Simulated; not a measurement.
Take Mo in the bcc (W type) structure (space group Im-3m, No. 229; a = 3.151 Å; relaxed with 0.1 eV smearing) as the base. Axes: x, y, z lie along the cube axes.

Calculations: Kohn–Sham DFT with the r2SCAN functional, run with PAW and 500 eV plane waves, scalar-relativistic without spin-orbit coupling.

For the base:

The shortest interatomic distance comes out as 2.729 Å and the pressure is 0.0 GPa. The band gap is zero.

The change: a pure shear with ε_xy = ε_yx = 0.0143; the atoms relax in the strained cell.

Problem. What does the calculation give for the shortest interatomic distance after the change?

Solution. The shortest interatomic distance shrinks by 0.026 Å (2.729 Å → 2.703 Å).

Problem. Predict the new pressure.

Solution. The pressure (mean of the normal stresses, compression positive) goes from zero to 0.2 GPa.

Problem. How does this affect the energy relative to the base?

Solution. The energy increases by 4.2 meV/atom.

Problem. Predict the new band gap.

Solution. The band gap is still zero.

Stability against distortions was not tested. The final runs are not spin-polarised.
